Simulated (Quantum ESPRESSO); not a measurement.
# One base run on BSe₂ (P2_1/c, 24 atoms in the cell) and variants with one or more settings moved

```
CELL_PARAMETERS angstrom
      7.36371     0.00000     0.00000
      0.00000    11.16802     0.00000
     -3.89827     0.00000     7.38325
ATOMIC_POSITIONS crystal
  B  0.32237 0.36662 0.23180
  B  0.67763 0.63338 0.76820
  B  0.67763 0.86662 0.26820
  B  0.32237 0.13338 0.73180
  B  0.51580 0.13279 0.25174
  B  0.48420 0.86721 0.74826
  B  0.48420 0.63279 0.24826
  B  0.51580 0.36721 0.75174
  Se 0.25431 0.53529 0.22298
  Se 0.74569 0.46471 0.77702
  Se 0.74569 0.03529 0.27702
  Se 0.25431 0.96471 0.72298
  Se 0.57641 0.30223 0.25884
  Se 0.42359 0.69777 0.74116
  Se 0.42359 0.80223 0.24116
  Se 0.57641 0.19777 0.75884
  Se 0.25728 0.07802 0.22360
  Se 0.74272 0.92198 0.77640
  Se 0.74272 0.57802 0.27640
  Se 0.25728 0.42198 0.72360
  Se 0.10430 0.26396 0.21034
  Se 0.89570 0.73604 0.78966
  Se 0.89570 0.76396 0.28966
  Se 0.10430 0.23604 0.71034
```

Base run A: PBEsol, GBRV 1.5 ultrasoft (PBESOL) pseudopotentials (Quantum ESPRESSO 7.5), self-consistent single point.

Its settings: ecutwfc = 40 Ry; ecutrho = 200 Ry; occupations = fixed; potentials = {B: b_pbesol_v1.4.uspp.F.UPF, Se: se_pbesol_v1.uspp.F.UPF}; K_POINTS = automatic 2 1 2 0 0 0; nbnd = 64; conv_thr = 1e-10 Ry; mixing_beta = 0.3.

The starting cell comes from a database of computed structures (which also holds hypothetical and non-ambient phases and stackings), without a prior relaxation at this level. Its lattice was rescaled by a random factor within 2.5 % of one.

ΔF is the free energy per atom less that of run A. A dash stands where there is no value to compare (another energy zero or no entropy term, no result, no spin, no clean gap, or a mesh too coarse for one). Total energies depend on the potentials, the functional and any Hubbard or dispersion term, so they are compared only between runs that share all of them.

Run A gave: pressure (GPa) 1.05; largest force (eV/Å) 0.591; gap on the mesh (eV) 1.726; k-points 4; valence electrons 120.

Runs:
- B: ecutwfc: 40 Ry → 90 Ry; ecutrho: 200 Ry → default; nbnd: 64 → 144; pseudopotentials: {B: b_pbesol_v1.4.uspp.F.UPF, Se: se_pbesol_v1.uspp.F.UPF} → {B: B.upf, Se: Se.upf} (PseudoDojo fully relativistic norm-conserving, PBESOL; run without spin–orbit coupling)
- C: K_POINTS: automatic 2 1 2 0 0 0 → automatic 1 1 1 0 0 0
- D: K_POINTS: automatic 2 1 2 0 0 0 → automatic 2 1 1 0 0 0

Question: What does run C change against A?

Answer: The free energy goes up by 93.7 meV/atom, the pressure goes from 1.05 to 2.12 GPa, the largest force hardly changes (0.591 to 0.594 eV/Å) and the gap on the mesh goes from 1.726 to 1.794 eV.

Question: What does run B change against A?

Answer: The pressure stays at 1.05 GPa, the largest force goes from 0.591 to 0.568 eV/Å and the gap on the mesh goes from 1.726 to 1.711 eV.

Question: What does run D change against A?

Answer: The free energy rises by 16.0 meV/atom, the pressure goes from 1.05 to 1.26 GPa, the largest force goes from 0.591 to 0.559 eV/Å and the gap on the mesh hardly changes (1.726 to 1.730 eV).

```
run  ΔF (meV/atom)  pressure (GPa)  largest force (eV/Å)  gap on the mesh (eV)  k-points  valence electrons
---  -------------  --------------  --------------------  --------------------  --------  -----------------
A             0.00            1.05                 0.591                 1.726         4                120
B                –            1.05                 0.568                 1.711         4                280
C             93.7            2.12                 0.594                 1.794         1                120
D             16.0            1.26                 0.559                 1.730         2                120
```
